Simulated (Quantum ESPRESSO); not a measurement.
A self-consistent single point of the (001) slab of Zn (cut from a parent of space group no. 194; 6 atoms in the cell) with Quantum ESPRESSO.

Method: PBEsol-D3(0), PSlibrary PAW (PBE) pseudopotentials (plane waves; Quantum ESPRESSO).

```xyz
6
Lattice="2.6371 0.0000 0.0000 -1.3186 2.2838 0.0000 0.0000 0.0000 28.1829" Properties=species:S:1:pos:R:3 pbc="T T T"
Zn     0.0000     1.5225     8.0000
Zn     1.3186     0.7613    10.4366
Zn     0.0000     1.5225    12.8732
Zn     1.3186     0.7613    15.3097
Zn     0.0000     1.5225    17.7463
Zn     1.3186     0.7613    20.1829
```

Reference input (self-consistent single point, DFT, PBE, plane waves, PSlibrary PAW (PBE) pseudopotentials): ecutwfc = 50 Ry; ecutrho = 300 Ry; occupations = smearing; smearing = marzari-vanderbilt; degauss = 0.0099958 Ry; mixing_mode = local-TF; potentials = {Zn: Zn.pbe-dn-kjpaw_psl.1.0.0.UPF}; K_POINTS = automatic 8 8 1 0 0 0; conv_thr = 1e-10 Ry; mixing_beta = 0.4. This run's input differs from it in these lines:

```diff
@@ -19,2 +19,6 @@
    degauss = 0.0099958
+   input_dft = 'pbesol'
+   vdw_corr = 'grimme-d3'
+   dftd3_version = 3
+   dftd3_threebody = .false.
 /
```

Output, abridged:

```
     Self-consistent Calculation

     iteration #  1     ecut=    50.00 Ry     beta= 0.40

     Threshold (ethr) on eigenvalues was too large:
     Diagonalizing with lowered threshold

     negative rho (up, down):  4.347E-05 0.000E+00

     total energy              =   -1445.59636306 Ry
     estimated scf accuracy    <       0.13995636 Ry

     iteration #  2     ecut=    50.00 Ry     beta= 0.40

     negative rho (up, down):  1.593E-08 0.000E+00

     total energy              =   -1445.58333778 Ry
     estimated scf accuracy    <       0.09579548 Ry

     iteration #  3     ecut=    50.00 Ry     beta= 0.40

     total energy              =   -1445.58672361 Ry
     estimated scf accuracy    <       0.01329479 Ry

   [... 13 blocks of this kind left out ...]

     iteration # 17     ecut=    50.00 Ry     beta= 0.40

     negative rho (up, down):  5.414E-04 0.000E+00

     total energy              =   -1445.58600696 Ry
     estimated scf accuracy    <          1.1E-10 Ry

     iteration # 18     ecut=    50.00 Ry     beta= 0.40

     negative rho (up, down):  5.405E-04 0.000E+00
     End of self-consistent calculation

     the Fermi energy is     3.8454 ev

!    total energy              =   -1445.58600695 Ry
     estimated scf accuracy    <          2.2E-11 Ry
     smearing contrib. (-TS)   =      -0.00036911 Ry
     internal energy E=F+TS    =   -1445.58563784 Ry

     DFT-D3 Dispersion         =      -0.10263245 Ry

     convergence has been achieved in  18 iterations

     negative rho (up, down):  5.405E-04 0.000E+00

     Forces acting on atoms (cartesian axes, Ry/au):

     atom    1 type  1   force =     0.00000000    0.00000000    0.00529476
     atom    2 type  1   force =     0.00000000    0.00000000    0.01220739
     atom    3 type  1   force =     0.00000000    0.00000000   -0.00196804
     atom    4 type  1   force =     0.00000000    0.00000000    0.00196804
   [... lines left out ...]
     Total force =     0.019023     Total SCF correction =     0.000013
   [... lines left out ...]

     negative rho (up, down):  5.405E-04 0.000E+00
          total   stress  (Ry/bohr**3)                   (kbar)     P=      -48.90
  -0.00033804  -0.00000000   0.00000000          -49.73       -0.00        0.00
  -0.00000000  -0.00033804   0.00000000           -0.00      -49.73        0.00
   0.00000000   0.00000000  -0.00032116            0.00        0.00      -47.24

   JOB DONE.
```

The run converged in 18 iterations. Against the reference run the largest force goes from 0.270 to 0.314 eV/Å.

The starting cell comes from a database of computed structures (which also holds hypothetical and non-ambient phases and stackings), without a prior relaxation at this level. The slab is cut from that crystal, and its faces are unrelaxed. Its lattice was rescaled in the plane by a random factor within 2.5 % of one.

Cost on one core of a shared machine: roughly 2 min.
